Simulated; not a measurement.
Run on NaBr (rock salt, Fm-3m; the displaced atom lowers the start's symmetry to I4mm; 2 atoms in the cell): relaxation of the atoms.

Method: PBE (plane waves, PAW).

The change in words: one atom moved by 0.15 angstrom; relax: default → atoms; relax.f_tol: default → 0.03 eV/Å. Reference geometry:
```
CELL_PARAMETERS angstrom
      0.00000     2.97008     2.97008
      2.97008     0.00000     2.97008
      2.97008     2.97008     0.00000
ATOMIC_POSITIONS crystal
  Na 0.00000 0.00000 0.00000
  Br 0.50000 0.50000 0.50000
```

Reference input (self-consistent single point, DFT, PBE, plane waves, default PAW files): basis.ecutwfc = 420 eV; kpoints.mp_grid.grid = 7 7 7; hamiltonian.xc = pbe; hamiltonian.pseudopotentials = {kind: paw} (the program's default PAW files); scf.occupations.method = fermi_dirac; scf.occupations.width = 0.02 eV. This run's input differs from it in these lines:

```diff
@@ -7,3 +7,3 @@
   atoms:
-    - { symbol: Na, position: [0.000000, 0.000000, 0.000000] }
+    - { symbol: Na, position: [0.025252, 0.025252, -0.025252] }
     - { symbol: Br, position: [0.500000, 0.500000, 0.500000] }
@@ -22,2 +22,4 @@
     width: 0.02
+relax:
+  f_tol: 0.03
 output:
```

The program printed (abridged):

```
   [... SCF lines of the steps left out ...]
relax step   1: F+E_penalty+E_count = -4272.74112794 eV  Δ(F+E_penalty+E_count) = +0.000e0 eV  max|allowed force component| = 2.062e-1 eV/Å  Δτ_max = 0.0000 Å  (6 SCF iters, dr2 threshold 2.25e-5 eV, accepted)
relax step   2: F+E_penalty+E_count = -4272.75117209 eV  Δ(F+E_penalty+E_count) = -1.004e-2 eV  max|allowed force component| = 1.117e-1 eV/Å  Δτ_max = 0.0318 Å  (4 SCF iters, dr2 threshold 2.66e-6 eV, accepted)
relax step   3: F+E_penalty+E_count = -4272.75593038 eV  Δ(F+E_penalty+E_count) = -4.758e-3 eV  max|allowed force component| = 3.851e-3 eV/Å  Δτ_max = 0.0416 Å  (5 SCF iters, accepted)
the relaxation is at rest under the 8 symmetry operations that the run kept from its start: a minimum is not shown …
Stability not checked: this state was not tested for a lower state beside it, because too few of the mixer's solves of this state at the end of the SCF gave a …
Free energy (F): -4272.755930 eV
Internal energy: -4272.755930 eV  (E = F + TS)
E sigma→0 (E₀):  -4272.755930 eV
Fermi energy:    3.682728 eV
--- Forces (eV/Å), atoms counted from 1 ---
  atom   1  Na    -0.00000000     0.00000000    -0.00386366
  atom   2  Br    -0.00000000     0.00000000     0.00383872
   [... lines left out ...]
--- Relaxed structure (3 steps of the walk, 3 accepted, 0 SCFs on fresh bases) ---
  F+E_penalty+E_count = -4272.75593038 eV   max|allowed force component| = 3.851e-3 eV/Å
  atoms:
    - { symbol: Na, position: [0.01288489547832159, 0.01288489547832159, -0.01288489547832159] }
    - { symbol: Br, position: [0.5123671045216784, 0.5123671045216784, 0.48763289547832156] }
```

The run converged.  The full log also holds: “iter 5 did not close the SCF: its close was put off for the readings that it lacked (scf_convergence_deferred on its scf_iter line)”.

Summary of the result:
| Property | Value |
|---|---|
| Free energy E − TS (on the zero of these files) | -4272.7559 eV |
| Top of the valence band (on the code's own zero) | 1.57 eV |
| Gap on the k-point mesh | 4.20 eV |
| Pressure | 1.04 GPa |
| Largest force (vector length) | 0.004 eV/Å |
| Relaxation steps | 3 |

The starting cell has typed, rounded lattice constants, without a prior relaxation at this level. Its lattice was rescaled by up to half a per cent. For this run, on top of that: one atom moved by 0.15 angstrom. The relaxation keeps the symmetry of its start, so its end need not be a minimum. The program's pressure includes its estimate of the finite-basis (Pulay) stress.

Keys are those of the program.
